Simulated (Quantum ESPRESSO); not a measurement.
Troubleshooting Quantum ESPRESSO: a failed run on CaGa (Cmcm, 4 atoms in the cell). The aim is a self-consistent single point with DFT, PBEsol, plane waves, PseudoDojo standard norm-conserving (PBESOL) pseudopotentials.

Cell that was meant: a = 5.9681 Å, b = 5.9681 Å, c = 4.2685 Å, α = 90.00°, β = 90.00°, γ = 138.89°.

Part of the input:

```fortran
    occupations = 'smearing',
    smearing = 'cold',
    degauss = 0.0073499,
    nbnd = 22,
/
&electrons
    conv_thr = 1.0d-10,
```

Output (repeated stretches shortened):

```
 %%%%%%%%%%%%%%%%%%%%%%%%%%%%%%%%%%%%%%%%%%%%%%%%%%%%%%%%%%%%%%%%%%%%%%%%%%%%%%
     Error in routine setup (1):
     too few bands
 %%%%%%%%%%%%%%%%%%%%%%%%%%%%%%%%%%%%%%%%%%%%%%%%%%%%%%%%%%%%%%%%%%%%%%%%%%%%%%

     stopping ...
```

Q: From the messages shown, name the fault and mend the input.

A: The fault is too few bands; here the program stops on it instead of giving results. To fix it, raise the band count or leave it to the default. The program stopped before any SCF iteration.

The sound input it was made from differs as follows (other fixes are possible):
```diff
-    nbnd = 22,
```

With that input, the run converged in 10 iterations: free energy E − TS -6260.1872 eV; Fermi level (on the code's own zero) 8.07 eV; pressure 0.68 GPa; largest force (vector length) 0.080 eV/Å (DFT, PBEsol, plane waves, PseudoDojo standard norm-conserving (PBESOL) pseudopotentials).

On the sound input: the starting cell comes from a database of computed structures (which also holds hypothetical and non-ambient phases and stackings), without a prior relaxation at this level. Its lattice was rescaled by a random factor within 2.5 % of one.
